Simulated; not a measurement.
## A computed series for BN: response to strain

Consider BN in the zinc blende structure (space group F-43m, No. 216; a = 3.625 Å). Axes: x, y, z lie along the cube axes.

Strains are applied to the cell and any free atomic positions relax; under biaxial strain the out-of-plane vector relaxes too.

Computed with an electronic-structure code, PBE, PAW, cutoff 420 eV, no SOC.

Notes on the quantities. in-plane stress: mean in-plane stress (compression positive).

| case | in-plane stress | volume per atom |
|---|---|---|
| base | – | 5.95 Å³ |
| biaxial strain −2.08 %, plane normal [111], relaxed out of plane | +23.5 GPa | 5.73 Å³ |
| biaxial strain −1.67 %, plane normal [111], relaxed out of plane | +18.5 GPa | 5.77 Å³ |
| biaxial strain −1.25 %, plane normal [111], relaxed out of plane | +13.6 GPa | 5.82 Å³ |
| biaxial strain −0.42 %, plane normal [111], relaxed out of plane | +4.4 GPa | 5.91 Å³ |
| biaxial strain +0.83 %, plane normal [111], relaxed out of plane | -8.2 GPa | 6.04 Å³ |
| biaxial strain +1.25 %, plane normal [111], relaxed out of plane | -12.1 GPa | 6.09 Å³ |
| biaxial strain +1.67 %, plane normal [111], relaxed out of plane | -15.8 GPa | 6.14 Å³ |
| biaxial strain +2.08 %, plane normal [111], relaxed out of plane | -19.3 GPa | 6.18 Å³ |
| biaxial strain +2.50 %, plane normal [111], relaxed out of plane | -22.7 GPa | 6.23 Å³ |

Whether these cells are dynamically stable was not tested.
